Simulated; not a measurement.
Subject: the reaction energy. Reaction: Al2O3 (corundum) + MgO (rock salt) → MgAl2O4 (spinel). The sign is products less reactants.

MgAl2O4 (spinel, Fd-3m), 14 atoms in the cell, k-point mesh 8×8×8 on the run's own vectors.
```
Al2MgO4
1.0
    0.00000     4.08397     4.08397
    4.08397     0.00000     4.08397
    4.08397     4.08397     0.00000
Mg Al O
2 4 8
Cartesian
  2.04198   2.04198   2.04198
  0.00000   0.00000   0.00000
  3.06298   5.10496   3.06298
  5.10496   3.06298   3.06298
  3.06298   3.06298   5.10496
  5.10496   5.10496   5.10496
  7.03612   7.03612   7.03612
  4.99413   3.17380   4.99413
  7.03612   5.21579   5.21579
  4.99413   4.99413   3.17380
  5.21579   7.03612   5.21579
  3.17380   3.17380   3.17380
  5.21579   5.21579   7.03612
  3.17380   4.99413   4.99413
```

Al2O3 (corundum, R-3c), 10 atoms in the cell, k-point mesh 8×8×8 on the run's own vectors.
```cif
data_Al4O6
_chemical_formula_sum 'Al4 O6'
_space_group_name_H-M_alt 'P 1'
_space_group_IT_number 1
_cell_length_a 4.80788
_cell_length_b 4.80788
_cell_length_c 5.18063
_cell_angle_alpha 62.353
_cell_angle_beta 62.353
_cell_angle_gamma 60.000
loop_
_space_group_symop_operation_xyz
  'x, y, z'
loop_
_atom_site_label
_atom_site_type_symbol
_atom_site_fract_x
_atom_site_fract_y
_atom_site_fract_z
_atom_site_occupancy
Al1 Al 0.14789 0.14789 0.55634 1
Al2 Al 0.85211 0.85211 0.44366 1
Al3 Al 0.35211 0.35211 0.94366 1
Al4 Al 0.64789 0.64789 0.05634 1
O1 O 0.25000 0.55615 0.25000 1
O2 O 0.75000 0.44385 0.75000 1
O3 O 0.55615 0.94385 0.25000 1
O4 O 0.44385 0.05615 0.75000 1
O5 O 0.94385 0.25000 0.25000 1
O6 O 0.05615 0.75000 0.75000 1
```

MgO (rock salt, Fm-3m), 2 atoms in the cell, k-point mesh 14×14×14 on the run's own vectors.
```yaml
crystal:
  lattice:
    - [0.00000, 2.12718, 2.12718]
    - [2.12718, 0.00000, 2.12718]
    - [2.12718, 2.12718, 0.00000]
  atoms:
    - { symbol: Mg, position: [0.00000, 0.00000, 0.00000] }
    - { symbol: O, position: [0.50000, 0.50000, 0.50000] }
```

Computed with an electronic-structure code (plane waves, PAW), its PAW set soft_1, cutoff 420 eV, 500 eV for r2SCAN. The structures are at rest with PBE; other levels are single points on them, but for the rows marked own geometry. HSE06 runs on coarser k-point meshes, mended by the PBE difference between the two meshes. Neutral cells; Fermi-Dirac smearing of at most 0.05 eV in the solids, energies taken to zero width. The lattices are those relaxed with PBE, so at other levels the solids can be strained, which adds to the spread. A dispersion term (D3(BJ), or D4 for r2SCAN) was computed beside these levels and is taken off wherever the name lacks it. No zero-point or thermal terms. Cells are local rest points, mostly with their start's symmetry.

Q: What is the computed value (HSE06)?

A: -0.38 eV, for Al2O3 (corundum) + MgO (rock salt) → MgAl2O4 (spinel).

Q: List the value at the remaining levels and say how far they part.

A: 
```json
[
 {"Method": "PBE+D3(BJ)", "value (eV)": "-0.26", "less HSE06": "0.12"},
 {"Method": "r2SCAN+D4", "value (eV)": "-0.30", "less HSE06": "0.08"},
 {"Method": "HSE06+D3(BJ)", "value (eV)": "-0.22", "less HSE06": "0.16"},
 {"Method": "r2SCAN (own geometry)", "value (eV)": "-0.30", "less HSE06": "0.08"}
]
```

The levels span 0.16 eV, from HSE06 (-0.38) to HSE06+D3(BJ) (-0.22).

The program is a quantum-chemistry and plane-wave code.
